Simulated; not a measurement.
Start of a relaxation of In-slab on MoSe2 (a run towards one local minimum of the spacing) (MoSe2 trigonal-prismatic (1H); facing In atop Se, held by symmetry; layers strained to one cell):

```yaml
crystal:
  lattice:
    - [3.28228, 0.00000, 0.00000]
    - [-1.64114, 2.84254, 0.00000]
    - [0.00000, 0.00000, 32.38100]
  atoms:
    - { symbol: Se, position: [0.66667, 0.33333, 0.27794] }
    - { symbol: Mo, position: [0.33333, 0.66667, 0.32951] }
    - { symbol: Se, position: [0.66667, 0.33333, 0.38109] }
    - { symbol: In, position: [0.66667, 0.33333, 0.47065] }
    - { symbol: In, position: [0.00000, 0.00000, 0.55445] }
    - { symbol: In, position: [0.33333, 0.66667, 0.63825] }
    - { symbol: In, position: [0.66667, 0.33333, 0.72205] }
```

Computed with PBE+D3(BJ) (plane waves to 420 eV, PAW). Scalar-relativistic, without spin–orbit coupling; the runs are not spin-polarised. Its k-point mesh 15×15×1, Fermi–Dirac width 0.05 eV. A dipole correction is on.

Held fixed: the whole cell; x and y of atoms 6, 7 are held; free forces relaxed under 0.012 eV/Å.

What does it relax into, and how much energy is released?

The energy falls by 0.045 eV, and the end has space group P3m1, which the start had and the run cannot lower; the largest move of an atom within the cell is 0.153 Å (In5).

```yaml
crystal:
  lattice:
    - [3.28228, 0.00000, 0.00000]
    - [-1.64114, 2.84254, 0.00000]
    - [0.00000, 0.00000, 32.38100]
  atoms:
    - { symbol: Se, position: [0.66667, 0.33333, 0.27327] }
    - { symbol: Mo, position: [0.33333, 0.66667, 0.32501] }
    - { symbol: Se, position: [0.66667, 0.33333, 0.37682] }
    - { symbol: In, position: [0.66667, 0.33333, 0.47420] }
    - { symbol: In, position: [0.00000, 0.00000, 0.55917] }
    - { symbol: In, position: [0.33333, 0.66667, 0.64076] }
    - { symbol: In, position: [0.66667, 0.33333, 0.72471] }
```
